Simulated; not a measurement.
Pressure series in Si

Take Si (space group Ia-3, No. 206; a = 6.658 Å) as the base.

Cell and atoms are relaxed at each pressure.

Level of theory: DFT with PBE, PAW potentials and a 420 eV plane-wave cutoff, no SOC, earlier PAW set.

```
pressure (GPa)  volume per atom (Å³/atom)
--------------  -------------------------
-2                                 18.917
-1                                 18.675
0                                  18.449
0.3                                18.385
0.7                                18.300
1.5                                     ?
3                                  17.847
5                                  17.498
10                                 16.753
```

Fit the third-order Birch–Murnaghan form P(V) = (3B₀/2)[(V₀/V)^(7/3) − (V₀/V)^(5/3)]·[1 + (3/4)(B₀′ − 4)((V₀/V)^(2/3) − 1)] (squares taken in P) to the rows shown and predict the withheld row.

Least squares on the printed values gives V₀ = 18.449 Å³/atom, B₀ = 84.3 GPa, B₀′ = 4.3; this predicts 18.136 Å³/atom, and the run gives 18.136 Å³/atom, in agreement.

Load acts through the strain it causes; cell and atoms are relaxed under it. No phonon test of stability was made. Competing high-pressure phases were not computed. This is not the structure that Si has at room temperature and ambient pressure.
